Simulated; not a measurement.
Step 3 of the relaxation of Cl interstitial in bcc Ta, charge 0: positions (Å) and forces (eV/Å). Computed with PBE, PAW (plane waves to 420 eV). 4×4×4 shifted k-points, no spin polarisation. The relaxation began from host sites. No random moves were made, so the site's symmetry is held. Other starts of this defect can end lower.

```
55
Lattice="9.9571 0.0000 0.0000 0.0000 9.9571 0.0000 0.0000 0.0000 9.9571" Properties=species:S:1:pos:R:3:forces:R:3 pbc="T T T"
Ta    -0.0633    -0.0473    -0.0520    0.2316    0.1224    0.1078
Ta     1.2938     1.7135     1.6595   -1.4809    0.7455    0.0000
Ta    -0.0633    -0.0473     3.3710    0.2316    0.1224   -0.1078
Ta     1.6075     1.7068     5.0419    0.1078   -0.1224   -0.2316
Ta    -0.0457     0.0022     6.6381    0.2231   -0.0434    0.0000
Ta     1.6075     1.7068     8.2342    0.1078   -0.1224    0.2316
Ta    -0.0907     3.4085    -0.0889    0.3913   -0.3402    0.3933
Ta     1.6327     4.9555     1.6595    0.3910    0.1939    0.0000
Ta    -0.0907     3.4085     3.4079    0.3913   -0.3402   -0.3933
Ta     1.6805     4.9840     4.9810    0.0513   -0.0816   -0.1305
Ta    -0.0298     3.3572     6.6381    0.2312   -0.2749    0.0000
Ta     1.6805     4.9840     8.2951    0.0513   -0.0816    0.1305
Ta    -0.0025     6.6326     0.0210    0.1305    0.0816    0.0513
Ta     1.6300     8.2778     1.6595    0.1336    0.0920    0.0000
Ta    -0.0025     6.6326     3.2980    0.1305    0.0816   -0.0513
Ta     1.5706     8.2081     5.0693    0.3933    0.3402   -0.3913
Ta    -0.0106     6.6080     6.6381   -0.0353   -0.1154    0.0000
Ta     1.5706     8.2081     8.2069    0.3933    0.3402    0.3913
Ta     3.3190    -0.0539    -0.3657    0.0000   -0.7455   -1.4809
Ta     5.3442     1.7135     1.6595    1.4809    0.7455    0.0000
Ta     3.3190    -0.0539     3.6847    0.0000   -0.7455    1.4809
Ta     5.0305     1.7068     5.0419   -0.1078   -0.1224   -0.2316
Ta     3.3190    -0.0223     6.6381    0.0000    0.1457    0.0000
Ta     5.0305     1.7068     8.2342   -0.1078   -0.1224    0.2316
Ta     3.3190     3.3388    -0.0295    0.0000   -0.0920    0.1336
Ta     5.0054     4.9555     1.6595   -0.3910    0.1939    0.0000
Ta     3.3190     3.3388     3.3485    0.0000   -0.0920   -0.1336
Ta     4.9575     4.9840     4.9810   -0.0513   -0.0816   -0.1305
Ta     3.3190     3.3201     6.6381    0.0000    0.0551    0.0000
Ta     4.9575     4.9840     8.2951   -0.0513   -0.0816    0.1305
Ta     3.3190     6.6612    -0.0269    0.0000   -0.1939    0.3910
Ta     5.0080     8.2778     1.6595   -0.1336    0.0920    0.0000
Ta     3.3190     6.6612     3.3459    0.0000   -0.1939   -0.3910
Ta     5.0674     8.2081     5.0693   -0.3933    0.3402   -0.3913
Ta     3.3190     6.5970     6.6381    0.0000    0.1049    0.0000
Ta     5.0674     8.2081     8.2069   -0.3933    0.3402    0.3913
Ta     6.7014    -0.0473    -0.0520   -0.2316    0.1224    0.1078
Ta     8.2976     1.6818     1.6595    0.0000   -0.1457    0.0000
Ta     6.7014    -0.0473     3.3710   -0.2316    0.1224   -0.1078
Ta     8.2976     1.6574     5.0243    0.0000    0.0434   -0.2231
Ta     6.6838     0.0022     6.6381   -0.2231   -0.0434    0.0000
Ta     8.2976     1.6574     8.2518    0.0000    0.0434    0.2231
Ta     6.7288     3.4085    -0.0889   -0.3913   -0.3402    0.3933
Ta     8.2976     5.0196     1.6595    0.0000   -0.1049    0.0000
Ta     6.7288     3.4085     3.4079   -0.3913   -0.3402   -0.3933
Ta     8.2976     5.0086     4.9891    0.0000    0.1154    0.0353
Ta     6.6678     3.3572     6.6381   -0.2312   -0.2749    0.0000
Ta     8.2976     5.0086     8.2870    0.0000    0.1154   -0.0353
Ta     6.6406     6.6326     0.0210   -0.1305    0.0816    0.0513
Ta     8.2976     8.2965     1.6595    0.0000   -0.0551    0.0000
Ta     6.6406     6.6326     3.2980   -0.1305    0.0816   -0.0513
Ta     8.2976     8.2594     5.0083    0.0000    0.2749   -0.2312
Ta     6.6486     6.6080     6.6381    0.0353   -0.1154    0.0000
Ta     8.2976     8.2594     8.2678    0.0000    0.2749    0.2312
Cl     3.3190     0.8298     1.6595    0.0000    0.0000    0.0000
```

The cell's energy here lies 0.44 eV above the relaxed end, reached after 7 steps.
